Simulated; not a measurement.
The parent structure is Sr3BiN in the anti-perovskite structure (space group Pm-3m, No. 221; a = 5.171 Å; a cell from a computed database, its experimental status unchecked). Axes: x, y, z lie along the cube axes.

One thing is altered: the cell is stretched by 1.09 % along y with no lateral relaxation, atoms relaxed at fixed cell.

Levels (PAW): PBEsol (420 eV, no spin-orbit coupling); r2SCAN (500 eV, no spin-orbit coupling); HSE06 (420 eV, no spin-orbit coupling).

At the geometry relaxed with PBEsol, these levels gave the following band gaps, in shuffled order: (a) 0.17 eV, (b) 0.88 eV, (c) 0.52 eV.

Task: Match each gap to its level.

Result: (a) PBEsol; (b) HSE06; (c) r2SCAN.

Single points use the geometry relaxed with PBEsol. With Bi present, leaving out spin-orbit coupling can change the band edges. The cells carry an imposed strain or load. Stability against distortions was not tested. The zero or small gap of Sr3BiN can change with the level of theory.
